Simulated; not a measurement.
**Effect of biaxial strain −0.42 %, plane normal [111], relaxed out of plane on InP**

Consider InP in the zinc blende structure (space group F-43m, No. 216; a = 5.9595 Å). Axes: x, y, z lie along the cube axes.

Now apply this change: compressive biaxial strain of 0.42 % in the plane normal to [111], as in epitaxy on a mismatched substrate; the out-of-plane cell vector and the atoms relax.

The values are results of PBE, no spin-orbit coupling, not measurements. Γ-centred 10×10×10 mesh, Fermi–Dirac width 0.05 eV.

The volume per atom decreases by 0.16 Å³ (26.46 Å³ → 26.30 Å³) and the space group goes from F-43m (No. 216) to R3m (No. 160). The shortest interatomic distance drops by 0.007 Å to 2.574 Å and the energy increases by 0.4 meV/atom. The pressure (mean of the normal stresses, compression positive) goes from zero to 0.37 GPa and the band gap grows by 0.02 eV, from 0.44 eV to 0.46 eV. The gap character remains direct at Γ and the electron mass goes from 0.037 mₑ (at Γ) to 0.039 mₑ (at Γ). The valence-band top at Γ (three highest levels, from the VBM) changes from 0.00, 0.00, 0.00 eV to 0.00, 0.00, -0.04 eV and the valley order (the lowest conduction-band minima on the path, energy above the VBM, named in the base's zone) becomes Γ 0.46 eV; L along [1-11] 1.37 eV; L along [111] 1.44 eV; X along [100] 1.82 eV (base: Γ 0.44 eV; L along ⟨111⟩ 1.38 eV; X along ⟨100⟩ 1.85 eV). The out-of-plane strain is +0.23 % and the mean in-plane stress (compression positive) is +0.5 GPa.

Masses are band curvatures over ±0.01 Å⁻¹ around the edge. No phonon test of stability was made. k-point labels follow each cell's own Brillouin zone.
